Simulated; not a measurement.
Base system: ZnS in the zinc blende structure (space group F-43m, No. 216).

```
ZnS
1.0
    0.00000     2.72172     2.72172
    2.72172     0.00000     2.72172
    2.72172     2.72172     0.00000
Zn S
1 1
Direct
  0.00000   0.00000   0.00000
  0.25000   0.25000   0.25000
```

Cartesian axes are those of the cell as printed.

Computed with DFT with PBE, PAW potentials and a 420 eV plane-wave cutoff, scalar-relativistic without spin-orbit coupling.

For the base:

| Quantity | Value |
|---|---|
| Valence-band top at Γ | 0.00, 0.00, 0.00 eV |
| Band gap | 2.02 eV |

Perturbation: the cell is stretched by 3.00 % along z with no lateral relaxation, atoms relaxed at fixed cell.

What does the calculation give for the stress, valence-band top at Γ and band gap after the change?

The stress (xx, yy, zz, yz, xz, xy; compression positive) is (-1.50, -1.50, -2.80, 0.00, 0.00, 0.00) GPa; the valence-band top at Γ (three highest levels, from the VBM) becomes 0.00, 0.00, -0.11 eV (base: 0.00, 0.00, 0.00 eV); the band gap drops by 0.164 eV, from 2.02 eV to 1.85 eV.

The cells carry an imposed strain or load. No phonon test of stability was made.
